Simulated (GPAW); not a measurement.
Short convergence ladders for InN (F-43m, 2 atoms in the cell)

```xyz
2
Lattice="0.0000 2.4775 2.4775 2.4775 0.0000 2.4775 2.4775 2.4775 0.0000" Properties=species:S:1:pos:R:3 pbc="T T T"
In     0.0000     0.0000     0.0000
N      1.2388     1.2388     1.2388
```

Base method: LDA (Perdew-Wang 92), GPAW PAW datasets LDA (gpaw-data 1.0.1) (plane waves; GPAW 25.7.0).

Base settings: mode = pw; ecut = 950 eV; xc = LDA; kpts = 5 5 5; mesh shift (steps) = 0 0 0; occupations.name = fermi-dirac; occupations.width = 0.02 eV; nbands = -6; convergence.bands = -4; symmetry.symmorphic = false.

Core times come from one kind of shared machine, to one figure; runs under 30 s give none. They are noisy: a ratio of about three between two rows can come from the machine's load alone, as where a lower cutoff seems to take longer.

**Zone-centre phonons against the cutoff**

In this ladder: nbands = -8; convergence.bands = default; symmetry.symmorphic = default; symmetry.tolerance = default; convergence.density = 1e-05 e/electron; symmetry.point_group = false; displacement = 0.02 Å.

The mesh stays at the base's, so the ladder's end is converged at best in this setting alone.

Frequencies are those of the unrelaxed cell, without the LO-TO term of polar crystals.

Only quantities that move along the ladder and can be compared are tabulated.

```csv
ecut,highest zone-centre frequency (cm⁻¹),core time / last (rough)
475 eV,452.4,0.3
570 eV,454.6,0.1
665 eV,452.6,0.6
950 eV,452.4,0.5
1140 eV,452.3,1
```

Coarsest ecut that holds the highest zone-centre frequency within 2 cm⁻¹ of the last step, with all finer ones: 665 eV; the step before is off by 2.2 cm⁻¹.

**Zone-centre phonons against the SCF threshold**

In this ladder: nbands = -8; convergence.bands = default; symmetry.symmorphic = default; symmetry.tolerance = default; symmetry.point_group = false; displacement = 0.02 Å. Moved along: convergence.density, convergence.eigenstates.

The mesh stays at the base's, so the ladder's end is converged at best in this setting alone.

Frequencies are those of the unrelaxed cell, without the LO-TO term of polar crystals.

Only quantities that move along the ladder and can be compared are tabulated.

```tsv
convergence.energy	highest zone-centre frequency (cm⁻¹)	core time / last (rough)
6e-05 eV/electron	457.5	0.4
6e-07 eV/electron	452.8	0.3
6e-09 eV/electron	452.6	0.6
6e-13 eV/electron	452.6	1
```

Coarsest convergence.energy that holds the highest zone-centre frequency within 1 cm⁻¹ of the last step, with all finer ones: 6e-07 eV/electron; the step before is off by 4.9 cm⁻¹.

**The force threshold of a relaxation**

On InN (R3m, 2 atoms in the cell): one atom moved by 0.15 angstrom.

In this ladder: convergence.density = 1e-05 e/electron; optimizer = BFGS.

The mesh stays at the base's, so the ladder's end is converged at best in this setting alone.

Only quantities that move along the ladder and can be compared are tabulated.

```tsv
fmax	largest force left (eV/Å)	relaxation steps
0.2 eV/Å	0.0495	3
0.05 eV/Å	0.0495	3
0.02 eV/Å	0.0014	4
0.005 eV/Å	0.0014	4
0.001 eV/Å	0.0003	7
```

Coarsest fmax that holds the largest force left within 0.005 eV/Å of the last step, with all finer ones: 0.02 eV/Å; the step before is off by 0.049 eV/Å.

On the base run: the starting cell has typed, rounded lattice constants, without a prior relaxation at this level. Its lattice was rescaled by up to half a per cent. The run gives no clean gap (levels at the Fermi energy touch, overlap or are partly filled at this smearing), which alone does not show that the compound is a metal. Without a gap this mesh is coarse (it stands for a supercell whose shortest vector is 18 Å).
